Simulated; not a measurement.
A periodic model of amorphous germanium selenide (Ge$_{24}$Se$_{36}$): The frame is taken from the quench, at a set temperature of 300 K (mean kinetic temperature of the stretch 309 K), run with the CHGNet potential and a short-range wall. The volume is set by the preparation, not predicted. It is a model cell: composition and starting density were chosen by hand, and all elements were melted together. Levels lie close to the Fermi energy in this frame, and no moments were tried. The stretch lasted under a few ps.

```xyz
60
Lattice="12.0201 0.0000 0.0000 0.0000 12.0201 0.0000 0.0000 0.0000 12.0201" Properties=species:S:1:pos:R:3 pbc="T T T"
Ge     8.6708     7.7347    11.8966
Ge     5.3491     6.7669     2.2585
Ge     0.2414    11.5438     7.8577
Ge     0.6608     5.2775    11.3758
Ge     7.4185    11.3243    11.4782
Ge     0.1786    10.4901     5.2804
Ge     3.7212     4.0189     7.3648
Ge     5.4499     1.3859     1.2027
Ge    11.6819     0.0243    11.2753
Ge    11.9308     6.8734     1.6490
Ge    10.1075     5.2964     9.9380
Ge     6.3613    10.1488     3.7095
Ge     6.2392     3.9682    11.7737
Ge     8.7316     4.2984     3.5131
Ge     5.1896     9.1247     6.1440
Ge    10.0281     3.7967     7.3181
Ge     1.3720     2.3267     5.5701
Ge     5.0494     2.2548     5.4567
Ge     2.7327     0.2106    10.4548
Ge     0.7592     2.2634     1.9634
Ge     9.0180     0.5728     5.1085
Ge     2.6147     8.2901     4.1012
Ge     5.1770    10.4443     9.6901
Ge     6.2067     5.5321     8.4811
Se     7.4833    11.0613     6.0414
Se    11.3744     3.2122     3.9566
Se     1.5818    11.7742     0.7275
Se     8.3987     3.6303     9.3410
Se     2.6494    10.0901     9.4376
Se     5.0862    10.6187     0.1221
Se     7.6456     2.1760     4.2212
Se    10.5320     1.4530     6.9442
Se     2.8632     7.9785     6.4202
Se     5.8822     8.4071     8.5177
Se    11.1134     9.4655     7.2249
Se     4.1379     2.6402    11.5047
Se     9.6865     5.5819     5.7080
Se     5.6583     4.6816     6.0279
Se     5.3442     4.4228     2.2034
Se     0.5486     7.6519    11.5430
Se    10.8043     1.8474     0.5762
Se     2.0652    11.6306     6.2524
Se     9.4680     7.8208     9.7772
Se     2.8977     1.9478     3.4952
Se     3.9434    10.4581     3.8337
Se     0.9359     1.6496     9.6425
Se     6.8149     0.0252     9.0815
Se     0.2672     8.1113     3.7934
Se     2.0043     4.7108     5.9671
Se     9.5772     5.9230     1.1537
Se    11.8946     4.6536     8.5374
Se     4.4088     1.7616     7.7489
Se     1.4930     4.9857     1.6941
Se     6.8322     7.7144     3.9049
Se     3.8280     5.4928     9.2228
Se     3.4123     8.0117     1.6813
Se     7.7850     1.6584     0.4662
Se    10.6569    11.3931     3.6571
Se     6.2179     6.9937    11.9908
Se     8.9111    10.0077     0.6637
```

Computed with PBE, scalar-relativistic without spin-orbit coupling, PAW (unnamed code default set, large-core Se) (plane waves to 420 eV). Sampling: one k-point at (1/4, 1/4, 1/4); Fermi-Dirac width 0.05 eV; no spin polarisation. One k-point is coarse where levels lie close to the Fermi energy, as here: forces can move by some tenths of an eV/Å on a denser mesh.

What static pressure (without the ions' kinetic part) does the frame have on this sampling and cutoff?

1.19 GPa

Which atoms bear the largest forces, and how large is the r.m.s. force component?

Ge5 (1.81 eV/Å along [-0.57, 0.81, -0.11]), Ge11 (1.59 eV/Å along [-0.09, 0.38, 0.92]), Ge23 (1.57 eV/Å along [-0.62, -0.77, -0.15]), Ge19 (1.57 eV/Å along [-0.09, 0.66, 0.74]), Ge21 (1.52 eV/Å along [0.83, -0.46, 0.32]), Ge6 (1.52 eV/Å along [-0.26, -0.90, -0.34]), Ge3 (1.48 eV/Å along [-0.01, 0.25, 0.97]), Se43 (1.39 eV/Å along [0.00, -0.38, -0.92]). The r.m.s. component is 0.56 eV/Å.
